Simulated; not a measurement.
Consider a (110) superlattice of 7 layers of Sn and 7 of CdTe (Sn in the diamond structure, CdTe in zinc blende), in-plane lattice that of Sn strained by +1 %; the cell holds Sn14Cd7Te7; the substrate's cell, relaxed on its own mesh, departs from cubic by 0.1 %. Offsets are the edge of CdTe less that of Sn.

Values marked by level come from PBE (plane waves to 420 eV, PAW); r2SCAN (plane waves to 500 eV, PAW); HSE06 (plane waves to 420 eV, PAW); HSE06 with spin-orbit coupling (plane waves to 420 eV, PAW). Geometries and values that name no level are of the first. Values not marked SOC have no spin–orbit coupling. Its k-point mesh 7×5×1, Fermi–Dirac width 0.01 eV. HSE06 ran on meshes of its own (4×3×1, 4×3×4); its edges and gaps are taken over the mesh and over extra points off it, mostly where PBE has its edges.

**Question.** Predict its period, gap and band alignment.

**Answer.** 
```
Quantity                                                                                                                    Result
------------------------------------------------------------------------  --------------------------------------------------------
period                                                                                                                     32.64 Å
in-plane lattice vector                                                                                                    4.757 Å
strain of bulk Sn held on this lattice, in plane and along the normal                              +1.05 and +0.90 %, then -0.73 %
strain of bulk CdTe held on this lattice, in plane and along the normal                            +1.67 and +1.53 %, then -1.27 %
PBE gap of the superlattice over the mesh and listed points off it                                                   under 0.05 eV
HSE06 gap of the superlattice over the mesh and listed points off it                                                 under 0.05 eV
r2SCAN gap of the superlattice over the mesh and listed points off it                                                under 0.05 eV
HSE06+SOC gap of the superlattice over the mesh and listed points off it                                                   0.10 eV
valence offset with the HSE06 line-up                                                                                     -1.10 eV
valence offset (HSE06+SOC)                                                                                                -1.00 eV
```
